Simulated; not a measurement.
Subject: the formation energy of V_Al in AlRh (CsCl type, Pm-3m). Reaction: 27 AlRh (CsCl type) → cell A + Al (fcc).

Cell A: a supercell of 54 sites of AlRh (CsCl type, Pm-3m) with one empty Al site amid 8 Rh; the host is a cell from a database of computed structures that this text hasn't matched to a measured one; spin state with PBE: run without spin, k-point mesh 4×4×4.
```xyz
53
Lattice="9.0058 0.0000 0.0000 0.0000 9.0058 0.0000 0.0000 0.0000 9.0058" Properties=species:S:1:pos:R:3 pbc="T T T"
Rh     1.5047     1.5047     1.5047
Al     0.0000     0.0000     2.9444
Rh     1.4919     1.4919     4.5029
Al     0.0000     0.0000     6.0614
Rh     1.5047     1.5047     7.5011
Al     0.0000     2.9444     0.0000
Rh     1.4919     4.5029     1.4919
Al     0.0000     2.9889     2.9889
Rh     1.5009     4.5029     4.5029
Al     0.0000     2.9889     6.0169
Rh     1.4919     4.5029     7.5139
Al     0.0000     6.0614     0.0000
Rh     1.5047     7.5011     1.5047
Al     0.0000     6.0169     2.9889
Rh     1.4919     7.5139     4.5029
Al     0.0000     6.0169     6.0169
Rh     1.5047     7.5011     7.5011
Al     2.9444     0.0000     0.0000
Rh     4.5029     1.4919     1.4919
Al     2.9889     0.0000     2.9889
Rh     4.5029     1.5009     4.5029
Al     2.9889     0.0000     6.0169
Rh     4.5029     1.4919     7.5139
Al     2.9889     2.9889     0.0000
Rh     4.5029     4.5029     1.5009
Al     2.9863     2.9863     2.9863
Rh     4.5029     4.5029     4.5029
Al     2.9863     2.9863     6.0195
Rh     4.5029     4.5029     7.5049
Al     2.9889     6.0169     0.0000
Rh     4.5029     7.5139     1.4919
Al     2.9863     6.0195     2.9863
Rh     4.5029     7.5049     4.5029
Al     2.9863     6.0195     6.0195
Rh     4.5029     7.5139     7.5139
Al     6.0614     0.0000     0.0000
Rh     7.5011     1.5047     1.5047
Al     6.0169     0.0000     2.9889
Rh     7.5139     1.4919     4.5029
Al     6.0169     0.0000     6.0169
Rh     7.5011     1.5047     7.5011
Al     6.0169     2.9889     0.0000
Rh     7.5139     4.5029     1.4919
Al     6.0195     2.9863     2.9863
Rh     7.5049     4.5029     4.5029
Al     6.0195     2.9863     6.0195
Rh     7.5139     4.5029     7.5139
Al     6.0169     6.0169     0.0000
Rh     7.5011     7.5011     1.5047
Al     6.0195     6.0195     2.9863
Rh     7.5139     7.5139     4.5029
Al     6.0195     6.0195     6.0195
Rh     7.5011     7.5011     7.5011
```

Reference: Al (fcc, Fm-3m), 1 atom in the cell, k-point mesh 26×26×26 on the run's own vectors. Conventional cell: a = b = c = 4.0416 Å, α = β = γ = 90.00°.

Reference: AlRh (CsCl type, Pm-3m), 54 atoms in the cell, the relaxed perfect crystal repeated, atoms not moved again; this is a cell from a database of computed structures that this text hasn't matched to a measured one; spin state with PBE: run without spin, k-point mesh 4×4×4 on the run's own vectors.

Computed with an electronic-structure code (plane waves, PAW), the program's default PAW set, cutoff 420 eV. The structures are at rest with PBE, within the held lattices. Neutral cells; Fermi-Dirac smearing of at most 0.10 eV in the solids, energies taken to zero width. Larger cells are relaxed from a start prepared with the learned potential CHGNet, on a coarser mesh till forces fall under 0.03 eV/Å, which some starts already meet. A dispersion term (D3(BJ), or D4 for r2SCAN) was computed beside these levels and is taken off wherever the name lacks it. Nuclei at rest; no vibrational terms. No structure search was made; lower ones may exist. Values are for these cell sizes. Mesh and cell size may move defect energies by 0.1 eV or more. The value holds for the reservoirs listed; other chemical potentials shift it. Cell A has symmetry Pm-3m within 0.02 Å and got no random move, so less symmetric positions, which may lie lower, weren't tried.

**Question.** What value does PBE give?

**Answer.** 2.00 eV, for 27 AlRh (CsCl type) → cell A + Al (fcc).

The program is a code for electronic structure.
